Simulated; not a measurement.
# Short convergence ladders for the (001) slab of ZrS2 (cut from a parent of space group no. 164; 6 atoms in the cell)

```yaml
crystal:
  lattice:
    - [3.67098, 0.00000, 0.00000]
    - [-1.83549, 3.17916, 0.00000]
    - [0.00000, 0.00000, 22.75608]
  atoms:
    - { symbol: Zr, position: [0.00000, 0.00000, 0.37174] }
    - { symbol: S, position: [0.33333, 0.66667, 0.43587] }
    - { symbol: S, position: [0.66667, 0.33333, 0.30761] }
    - { symbol: Zr, position: [0.00000, 0.00000, 0.62826] }
    - { symbol: S, position: [0.33333, 0.66667, 0.69239] }
    - { symbol: S, position: [0.66667, 0.33333, 0.56413] }
```

Base method: PBE, PAW files (plane waves).

Base settings: basis.ecutwfc = 420 eV; kpoints.mp_grid.grid = 7 7 1; hamiltonian.xc = pbe; hamiltonian.pseudopotentials = {kind: paw} (the program's default PAW files); scf.occupations.method = fermi_dirac; scf.occupations.width = 0.02 eV.

The count of work is k-points × plane waves × bands × iterations; it is no time. Core times come from one kind of shared machine, to one figure; runs under 30 s give none.

**The vacuum**

The mesh stays at the base's, so the ladder's end is converged at best in this setting alone.

Only quantities that move along the ladder and can be compared are tabulated.

| vacuum between outermost atoms (Å) | free energy less the last step's (meV/atom) | largest difference of a force vector from the last step's (eV/Å) | gap on the mesh (eV) | count of work / last |
|---|---|---|---|---|
| 3.0 | 5.18 | 0.082 | 0.897 | 0.30 |
| 4.0 | -0.53 | 0.003 | 1.084 | 0.37 |
| 5.0 | -0.27 | 0.002 | 1.102 | 0.39 |
| 6.0 | -0.03 | 0.001 | 1.108 | 0.43 |
| 7.0 | 0.01 | 0.000 | 1.110 | 0.45 |
| 8.0 | 0.01 | 0.000 | 1.110 | 0.43 |
| 10.0 | 0.00 | 0.000 | 1.110 | 0.54 |
| 12.0 | 0.00 | 0.000 | 1.110 | 0.54 |
| 14.0 | 0.00 | 0.000 | 1.110 | 0.58 |
| 17.0 | 0.00 | 0.000 | 1.110 | 0.66 |
| 20.0 | 0.00 | 0.000 | 1.110 | 0.74 |
| 25.0 | 0.00 | 0.000 | 1.110 | 0.87 |
| 30.0 | 0.00 | 0.000 | 1.110 | 1.0 |

Smallest vacuum between outermost atoms (Å) that holds the gap on the mesh within 0.05 eV of the last step, with all finer ones: 4.0, at 0.37 of the last step's count of work; the step before is off by 0.21 eV.

Smallest vacuum between outermost atoms (Å) that holds the free energy within 1 meV/atom of the last step, with all finer ones: 4.0, at 0.37 of the last step's count of work; the step before is off by 5.2 meV/atom.

Smallest vacuum between outermost atoms (Å) that holds the forces within 0.01 eV/Å of the last step, with all finer ones: 4.0, at 0.37 of the last step's count of work; the step before is off by 0.082 eV/Å.

**The plane-wave cutoff**

The mesh stays at the base's, so the ladder's end is converged at best in this setting alone.

Only quantities that move along the ladder and can be compared are tabulated.

| basis.ecutwfc | free energy less the last step's (meV/atom) | largest difference of a force vector from the last step's (eV/Å) | gap on the mesh (eV) | count of work / last |
|---|---|---|---|---|
| 210 eV | 449.05 | 0.004 | 1.128 | 0.13 |
| 250 eV | 105.77 | 0.019 | 1.120 | 0.16 |
| 295 eV | 18.00 | 0.003 | 1.114 | 0.21 |
| 355 eV | 1.51 | 0.001 | 1.111 | 0.28 |
| 420 eV | 0.40 | 0.001 | 1.110 | 0.35 |
| 505 eV | 0.11 | 0.000 | 1.110 | 0.47 |
| 630 eV | 0.03 | 0.000 | 1.110 | 0.65 |
| 840 eV | 0.00 | 0.000 | 1.110 | 1.0 |

Coarsest basis.ecutwfc that holds the free energy within 0.5 meV/atom of the last step, with all finer ones: 420 eV, at 0.35 of the last step's count of work; the step before is off by 1.5 meV/atom.

Coarsest basis.ecutwfc that holds the forces within 0.01 eV/Å of the last step, with all finer ones: 295 eV, at 0.21 of the last step's count of work; the step before is off by 0.019 eV/Å.

**The depth of the relaxed slab**

On a (001) slab of ZrS2 (cut from a parent of space group no. 164; 3 atoms in the cell), and deeper slabs.

In this ladder: relax = atoms; relax.f_tol = 0.02 eV/Å.

Surface energy = (E_slab − N e_bulk)/2A, with e_bulk from the bulk crystal on its finest mesh (429 k-points); errors per atom of slab and bulk, whose meshes differ, grow with N. The values are negative, so they are no physical cleavage energies. PBE without a dispersion correction hardly binds these van der Waals layers: in the vacuum ladder the energy falls as the gap opens from 3 Å to 4 Å. Layers that move apart as the slab relaxes can lower the energy at each gap, which also adds up with depth.

The mesh stays at the base's, so the ladder's end is converged at best in this setting alone.

Only quantities that move along the ladder and can be compared are tabulated.

```tsv
atoms	surface energy (J/m²)	gap on the mesh (eV)	relaxation steps	core time / last (rough)
3	-0.019	1.190	5	–
9	-0.068	1.144	9	0.4
12	-0.092	1.137	9	0.7
15	-0.113	1.117	8	1
```

State of the surface energy at the end of the ladder: still drifting one way, by 0.045 J/m² over the last two steps, so the last step is no safe reference.

State of the gap on the mesh at the end of the ladder: still drifting one way, by 0.027 eV over the last two steps, so the last step is no safe reference.

On the base run: the starting cell has typed, rounded lattice constants, without a prior relaxation at this level. The slab is cut from that crystal, and its faces are unrelaxed. Its lattice was rescaled by up to half a per cent. Spin polarisation is off, which suits this closed-shell crystal cut between its layers; a gap of a slab can lie between surface states. Another mesh or the band path of this cell gives a smaller gap, so this value is not converged in the mesh.

Keys are those of the program.
